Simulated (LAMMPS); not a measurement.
Symmetric tilt boundaries about [1-10] in Ge (diamond structure) at 0 K, each the lowest of many starting structures.

Method: classical force field (static), pair style tersoff, file SiCGe.tersoff (SiCGe.tersoff-Si(D)-Ge) (LAMMPS).

| rotation (°) | energy | Σ | excess volume | plane |
|---|---|---|---|---|
| 38.9 | 1.16 J/m² | 9 | 0.32 Å | (114) |
| 50.5 | 0.959 J/m² | 11 | 0.15 Å | (113) |
| 70.5 | 0.985 J/m² | 3 | 0.31 Å | (112) |

Caution (row 38.9): the lowest energy was reached by under three starts, so a lower structure may have been missed.
